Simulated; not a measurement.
**Molecular dynamics of Mo, 300 K**

System: Mo (bcc), cell Mo54, with the crystal as the starting point, held near 4 GPa [in the run: it stayed crystalline; mean temperature 306 K (target 300 K); density 10.21 g/cm³].

Level of theory: PBE (plane waves, PAW).

| Quantity | Result |
|---|---|
| number of atoms | 54 |
| time step | 3.0 fs; target pressure 4 GPa |
| sampled time | 5.0 ps (NVE); in preparation the cell's shape was held |
| plane-wave cutoff | 420 eV |
| k-points | one point, (1/4, 1/4, 1/4) |
| Fermi-Dirac width | 0.086 eV |
| spin | not polarised; no spin-orbit coupling |

```yaml
mean_temperature: 306 K
mean_pressure: 4.13 GPa
volume_per_atom: 15.6 Å³
density: 10.21 g/cm³
first peak of g(r): 2.72 Å, height 7.5
first minimum of g(r): near 3.8 Å (within a stretch where g is nil)
coordination of Mo (bonds up to Mo-Mo 3.78 Å): 14.00 (14-fold 100 %)
Mo-Mo-Mo angle: mean 97°, spread 36°, most frequent near 56°
state: no diffusion is seen within 5.0 ps, and the crystal keeps its order
mean vibrational (phonon) frequency: 5.6 THz
list of vibrational (phonon) peaks (above a quarter of the tallest; of peaks within two resolution widths the taller alone): 3.1, 4.5, 5.9, 7.0 THz (resolution 0.5 THz)
```

Preparation at the same level, by Langevin dynamics: warm 0.12 ps from 600 K down to 300 K; settle 1.02 ps at 300 K, volume free; hold 0.20 ps at 300 K. The single k-point off the zone centre breaks the cell's symmetry and adds a spurious shear stress. A crystal that survives a few picoseconds in a small periodic cell needn't be the stable phase at this temperature. On the run's last frame a denser k-mesh moved the forces by 0.088 eV/Å rms, the static pressure by 0.51 GPa and the free energy by -8 meV/atom, which is about how far such values are converged. Warnings of the run: stress scf threshold loose, symmetry auto disabled.

Averages come from a short run of a small periodic cell. It holds only a few phonon wavevectors, so the separate vibrational peaks are those of its allowed modes and needn't be peaks of the bulk crystal's phonon density of states.
